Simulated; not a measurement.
The slab is Si(100) surface of dimers buckled in the p(2x2) pattern, one row of 4 dimers, 5 layers, bottom layer H-capped and fixed; cell 7.7 x 15.3 Å; about 6 Å thick over its heavy atoms, 24 atoms held; the lower dihydride is canted and the layers over it are shifted sideways by a few tenths of an Å, alike in all states. Calculation: PBE-D3(BJ) (plane waves to 420 eV, PAW). k mesh 2 x 1 x 1. The slab states were run without spin polarisation. A thicker slab, a larger cell or a denser mesh can move such energies by a tenth of an eV or more. No zero-point or entropy terms are included. Relaxed states are local minima reached from one prepared geometry each.

One B2H6 a cell is brought to Si(100) with buckled dimers. Relaxed result near the molecule:

```csv
atom,x (Å),y (Å),z (Å)
Si(5),8.741,6.538,6.417
Si(7),4.693,6.283,6.412
Si(28),9.210,8.327,7.924
Si(30),3.854,8.312,7.273
B(a0),5.523,8.196,9.986
B(a1),6.823,7.085,9.655
H(a2),6.689,8.395,9.423
H(a3),5.594,6.936,10.239
H(a4),4.651,8.360,9.134
H(a5),5.424,8.854,10.976
H(a6),6.785,6.453,8.643
H(a7),7.638,6.900,10.507
```

Problem. What is the adsorption energy against the free B2H6 and the slab before, and how much of it is dispersion?

Solution. -0.49 eV (negative: bound); the D3 term gives -0.38 eV of it. Its closest contact to the surface is H(a4) to Si(30) at 2.03 Å.
